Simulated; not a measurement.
## (Pb,Sn)S: PbSnS₂

A 16-atom cell of (Pb,Sn)S started in the rock salt structure, site fractions Pb 0.500, Sn 0.500, short-range order -0.33 among the nearest mixed sites of the first mixed sublattice (0 is random, a negative value favours unlike neighbours), space group P4/mmm at the end, an ordered arrangement that its symmetry holds. The cell is hypothetical: real PbSnS₂ (teallite) has a layered, orthorhombic structure with uneven bonds, so the bonds and gap below aren't those of the mineral.

Level of theory: PBE (plane waves to 420 eV, PAW). No spin–orbit coupling; with elements this heavy it can move edges by tenths of an eV. Its k-point mesh 4×4×4, Fermi–Dirac width 0.01 eV.

| Item | Value |
|---|---|
| volume per atom | 26.04 Å³ |
| Pb–S bonds (within 1.22 times the sum of covalent radii) | 2.964 Å on average, from 2.964 to 2.964 (24) |
| S–Sn bonds (within 1.22 times the sum of covalent radii) | 2.964 Å on average, from 2.964 to 2.964 (24) |
| PBE gap over the mesh and listed points off it | 0.06 eV |

```xyz
16
Lattice="0.0000 5.9283 5.9283 5.9273 0.0000 5.9283 5.9273 5.9283 0.0000" Properties=species:S:1:pos:R:3 pbc="T T T"
Pb     0.0000     0.0000     0.0000
Sn     2.9637     2.9642     0.0000
Sn     2.9637     0.0000     2.9642
Pb     5.9273     2.9642     2.9642
Pb     0.0000     2.9642     2.9642
Sn     2.9637     5.9283     2.9642
Sn     2.9637     2.9642     5.9283
Pb     5.9273     5.9283     5.9283
S      2.9637     2.9642     2.9642
S      5.9273     5.9283     2.9642
S      5.9273     2.9642     5.9283
S      8.8910     5.9283     5.9283
S      2.9637     5.9283     5.9283
S      5.9273     8.8925     5.9283
S      5.9273     5.9283     8.8925
S      8.8910     8.8925     8.8925
```
